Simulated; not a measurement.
Consider the following.

```
Mg2FeH6
1.0
    0.00000     3.16827     3.16827
    3.16827     0.00000     3.16827
    3.16827     3.16827     0.00000
Mg Fe H
2 1 6
Cartesian
  1.58413   1.58413   1.58413
  4.75240   4.75240   4.75240
  0.00000   0.00000   0.00000
  3.16827   4.78643   3.16827
  3.16827   1.55010   3.16827
  1.55010   3.16827   3.16827
  4.78643   3.16827   3.16827
  3.16827   3.16827   4.78643
  3.16827   3.16827   1.55010
```

No spin polarisation.

Computed with PBEsol, no SOC. k-mesh 9×9×9 (Γ-centred); smearing 0.05 eV (Fermi–Dirac).

Task: Predict the gap character, width of the top valence band and band gap.

Result: 
- Gap character: indirect from W to X by a hair, in effect direct at X (the top valence band is flat from X to W, within 1 meV)
- Width of the top valence band: 0.78 eV
- Band gap: 1.80 eV

No symmetry-breaking start was tried, so stability is untested. Run without spin polarisation: Mg2FeH6.
